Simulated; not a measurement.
The parent structure is CdSe in the zinc blende structure (space group F-43m, No. 216).

```yaml
crystal:
  lattice:
    - [0.00000, 3.06666, 3.06666]
    - [3.06666, 0.00000, 3.06666]
    - [3.06666, 3.06666, 0.00000]
  atoms:
    - { symbol: Se, position: [0.75000, 0.75000, 0.75000] }
    - { symbol: Cd, position: [0.00000, 0.00000, 0.00000] }
```

The values are results of r2SCAN (PAW, no spin-orbit coupling), earlier PAW set, not measurements.

Base values:

```
Property                                Result
-----------------------------  ---------------
Width of the top valence band          2.13 eV
Electron mass                  0.093 mₑ (at Γ)
```

The change: the cell is scaled by 0.9685 in all directions, atoms relaxed at fixed cell.

Problem. What happens to the width of the top valence band?

Solution. The width of the top valence band increases by 0.426 eV (2.13 eV → 2.55 eV).

Problem. Predict the new electron mass.

Solution. The electron mass (principal values) becomes 0.10 mₑ (at Γ) (base: 0.093 mₑ (at Γ)).

Problem. How does this affect the mean gap deformation potential ΔEg/Δln V?

Solution. The mean gap deformation potential ΔEg/Δln V is -2.2 eV.

The parent cell is relaxed; only the scaled cell carries an imposed strain. Effective masses come from finite differences of ±0.01 Å⁻¹. One number stands for values within 4 % of each other. Stability against distortions was not tested.
